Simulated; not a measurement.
**Quick settings and what they miss: SbPt (P6_3/mmc, 4 atoms in the cell)**

Self-consistent single point.

```
CELL_PARAMETERS angstrom
      4.18747     0.00000     0.00000
     -2.09373     3.62645     0.00000
      0.00000     0.00000     5.55249
ATOMIC_POSITIONS crystal
  Sb 0.66667 0.33333 0.75000
  Sb 0.33333 0.66667 0.25000
  Pt 0.00000 0.00000 0.50000
  Pt 0.00000 0.00000 0.00000
```

Computed with LDA (PW92), PAW files made with PBE (plane waves).

Base settings: basis.ecutwfc = 30.9 Ry; kpoints.mp_grid.grid = 6 6 4; hamiltonian.xc = lda; hamiltonian.pseudopotentials = {kind: paw} (the program's default PAW files); scf.occupations.method = gaussian; scf.occupations.width = 0.01 Ry.

Tight run (finer mesh or higher cutoff; not a proven limit): basis.ecutwfc: 30.9 Ry → 43.4 Ry; kpoints.mp_grid.grid: 6 6 4 → 9 9 6; scf.convergence.dr2_threshold: default (1e-07 eV) → 1e-09 eV. It gave Fermi level (on the code's own zero) 15.65 eV; pressure -5.93 GPa.

Quick runs, as changes from the base:
- A: the base itself
- B: basis.ecutwfc: 30.9 Ry → 24.6 Ry; kpoints.mp_grid.grid: 6 6 4 → 2 2 2; scf.occupations.method: gaussian → cold; scf.occupations.width: 0.01 Ry → 0.0147 Ry
- C: kpoints.mp_grid.grid: 6 6 4 → 4 4 4; scf.occupations.method: gaussian → cold; scf.convergence.dr2_threshold: default (1e-07 eV) → 0.001 eV
- D: basis.ecutwfc: 30.9 Ry → 15.4 Ry; kpoints.mp_grid.grid: 6 6 4 → 2 2 2
- E: basis.ecutwfc: 30.9 Ry → 15.4 Ry; kpoints.mp_grid.grid: 6 6 4 → 4 4 4; scf.occupations.method: gaussian → methfessel_paxton

Energies are extrapolated to zero smearing width, which holds to low order in the width alone.

The count of work is k-points × plane waves × bands × iterations; it is no time. 

Pressures in the table are the program's without its Pulay estimate, at a fixed set of plane waves; the tight run's value above holds the estimate.

The starting cell comes from a database of computed structures (which also holds hypothetical and non-ambient phases and stackings), without a prior relaxation at this level. Its lattice was rescaled by a random factor within 2.5 % of one. Spin polarisation is off. In the base run, with a pressure of about -6 GPa the cell is away from its equilibrium volume at this level.

| run | energy less tight (meV/atom) | pressure less tight (GPa) | count of work / tight |
|---|---|---|---|
| A | -4.4 | -0.11 | 0.21 |
| B | -89.9 | -2.01 | 0.029 |
| C | 26.6 | 0.08 | 0.075 |
| D | 4872.0 | -201.38 | 0.014 |
| E | 4812.5 | -193.87 | 0.047 |

Among the runs at the tight run's level, the energy misses run from 4.4 to 4872.0 meV/atom.

Left out of this page: 1 run of the series unsound by tests on forces, stress, charge or solver warnings.

Keys are those of the program.
